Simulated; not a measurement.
System: L1₀ (CuAu-type) FePd. Method: r²SCAN (PAW).

Settings: plane-wave cutoff 560 eV, 20×20×16 k mesh (along the axes of the cell as run), Fermi–Dirac smearing 0.05 eV, spin-polarised with parallel moments, scalar-relativistic PAW data made under PBE.

The cell is scaled about its equilibrium volume:

Shape and atoms are relaxed at each volume.

| V (Å³/atom) | P (GPa) | moment (μB per cell of 2 atoms) | c (Å) | a (Å) |
|---|---|---|---|---|
| 13.148 | 7.94 | 3.44 | 3.695 | 2.668 |
| 13.422 | 3.73 | 3.47 | 3.717 | 2.687 |
| 13.696 | 0.00 | 3.49 | 3.739 | 2.707 |
| 13.969 | -3.32 | 3.52 | 3.762 | 2.725 |
| 14.243 | -6.29 | 3.54 | 3.784 | 2.744 |
